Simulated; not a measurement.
A structure of (SnTe)7/(GeTe)7 rock salt (110) superlattice on GeTe (GeTe held in this type, which need not be the stable form) off equilibrium:

```yaml
crystal:
  lattice:
    - [4.24763, 0.00000, 0.00000]
    - [0.00000, 6.01280, 0.00000]
    - [0.00000, 0.00000, 31.41553]
  atoms:
    - { symbol: Sn, position: [0.00000, 0.00000, 0.00000] }
    - { symbol: Te, position: [0.00000, 0.50000, 0.00000] }
    - { symbol: Sn, position: [0.50000, 0.50000, 0.07525] }
    - { symbol: Te, position: [0.50000, 0.00000, 0.07525] }
    - { symbol: Sn, position: [0.00000, 0.00000, 0.15051] }
    - { symbol: Te, position: [0.00000, 0.50000, 0.15051] }
    - { symbol: Sn, position: [0.50000, 0.50000, 0.22576] }
    - { symbol: Te, position: [0.50000, 0.00000, 0.22576] }
    - { symbol: Sn, position: [0.00000, 0.00000, 0.30101] }
    - { symbol: Te, position: [0.00000, 0.50000, 0.30101] }
    - { symbol: Sn, position: [0.50000, 0.50000, 0.37627] }
    - { symbol: Te, position: [0.50000, 0.00000, 0.37627] }
    - { symbol: Sn, position: [0.00000, 0.00000, 0.45152] }
    - { symbol: Te, position: [0.00000, 0.50000, 0.45152] }
    - { symbol: Ge, position: [0.50000, 0.50000, 0.52295] }
    - { symbol: Te, position: [0.50000, 0.00000, 0.52295] }
    - { symbol: Ge, position: [0.00000, 0.00000, 0.59055] }
    - { symbol: Te, position: [0.00000, 0.50000, 0.59055] }
    - { symbol: Ge, position: [0.50000, 0.50000, 0.65816] }
    - { symbol: Te, position: [0.50000, 0.00000, 0.65816] }
    - { symbol: Ge, position: [0.00000, 0.00000, 0.72576] }
    - { symbol: Te, position: [0.00000, 0.50000, 0.72576] }
    - { symbol: Ge, position: [0.50000, 0.50000, 0.79336] }
    - { symbol: Te, position: [0.50000, 0.00000, 0.79336] }
    - { symbol: Ge, position: [0.00000, 0.00000, 0.86097] }
    - { symbol: Te, position: [0.00000, 0.50000, 0.86097] }
    - { symbol: Ge, position: [0.50000, 0.50000, 0.92857] }
    - { symbol: Te, position: [0.50000, 0.00000, 0.92857] }
```

The numbers are results of PBE (plane waves to 420 eV, PAW), not measurements. No spin–orbit coupling. Its k-point mesh 7×5×1, Fermi–Dirac width 0.01 eV.

### Question
What forces act on the atoms (eV/Å, in the order given), and what is the pressure?

### Answer
```tsv
atom	Fx	Fy	Fz
Sn1	0.000	0.000	0.177
Te2	0.000	0.000	-0.222
Sn3	0.000	0.000	-0.003
Te4	0.000	0.000	0.055
Sn5	0.000	0.000	-0.013
Te6	0.000	0.000	0.001
Sn7	0.000	0.000	0.000
Te8	0.000	0.000	0.000
Sn9	0.000	0.000	0.013
Te10	0.000	0.000	-0.001
Sn11	0.000	0.000	0.003
Te12	0.000	0.000	-0.055
Sn13	0.000	0.000	-0.177
Te14	0.000	0.000	0.222
Ge15	0.000	0.000	-0.120
Te16	0.000	0.000	0.271
Ge17	0.000	0.000	-0.003
Te18	0.000	0.000	-0.109
Ge19	0.000	0.000	0.031
Te20	0.000	0.000	-0.003
Ge21	0.000	0.000	0.000
Te22	0.000	0.000	0.000
Ge23	0.000	0.000	-0.031
Te24	0.000	0.000	0.003
Ge25	0.000	0.000	0.003
Te26	0.000	0.000	0.109
Ge27	0.000	0.000	0.120
Te28	0.000	0.000	-0.271
```

Pressure: 2.39 GPa.
